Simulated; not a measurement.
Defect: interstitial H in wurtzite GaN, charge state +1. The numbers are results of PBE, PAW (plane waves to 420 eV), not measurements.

Settings: 72 host sites, the relaxed PBE lattice, one k-point at (0.125, 0.250, 0.250), smearing 0.01 eV, spin-restricted, no image-charge correction. Static, classical nuclei. The charge state is imposed; whether it is stable for some Fermi level was not computed. Sites that were not tried may lie lower.

Barriers: single points on a 2×2×2 k-point mesh shifted by half a step along c at the bands' geometries.

A. a direct jump of one H atom; the atom moves 1.22 Å along (0.00, 0.38, 0.00) of the unit cell; the moving atom starts with neighbours Ga at 2.08, Ga at 2.09, Ga at 2.11; N at 1.04 Å and ends with Ga at 2.07, Ga at 2.08, Ga at 2.12; N at 1.04 Å; the start lies 0.19 eV above the lowest site run; saddle order not checked, on a symmetry element.
B. a concerted move, in which H travels most; the atom moves 1.06 Å along (0.27, 0.02, 0.13) of the unit cell; at the start the H atom holds a host N site and a host atom stands off its site; at the end the H atom holds a host N site and a host atom stands off its site; the moving atom starts with neighbours Ga at 1.93; N at 1.02 Å and ends with Ga at 1.87; N at 1.02 Å; saddle order not checked.

A band can be held on a symmetry element, so unchecked saddle points there may be too high.

### Question
Put the candidates in order of forward barrier, lowest first, for PBE, PAW.

### Answer
B (0.29 eV), A (0.85 eV)
